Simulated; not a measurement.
Consider Ag in the fcc (Cu type) structure (space group Fm-3m, No. 225; a = 4.1483 Å; relaxed with 0.1 eV smearing). Axes: x, y, z lie along the cube axes.

(Cell as relaxed with PBE.)

Levels (PAW): PBE (420 eV, no SOC); r2SCAN (500 eV, without spin-orbit coupling).

Each level relaxes its own structure.

```
base                      PBE    r2SCAN
-------------------  --------  --------
volume per atom      17.85 Å³  17.28 Å³
lattice parameter a   4.148 Å   4.104 Å
band gap                 zero      zero
```

The change: strain tensor (xx, yy, zz, yz, xz, xy) = (−0.65, −1.01, +2.52, +0.19, −0.12, +0.50) %, atoms relaxed at fixed cell.

| quantity | PBE | r2SCAN |
|---|---|---|
| energy relative to the base (free energy F) | +1.8 meV/atom | ? |
| shortest interatomic distance | 2.894 Å | ? |
| pressure (mean of the normal stresses, compression positive) | -0.7 GPa | ? |

**Question.** Predict the r2SCAN column.

**Answer.** 
- energy relative to the base (free energy F), r2SCAN: +2.1 meV/atom
- shortest interatomic distance, r2SCAN: 2.864 Å
- pressure (mean of the normal stresses, compression positive), r2SCAN: -0.8 GPa

PBE's shortest interatomic distance lies 0.0307 Å above r2SCAN's (1.1 %). Neither level is exact; r2SCAN is the comparison here, not a measurement.

Stability against distortions was not tested.
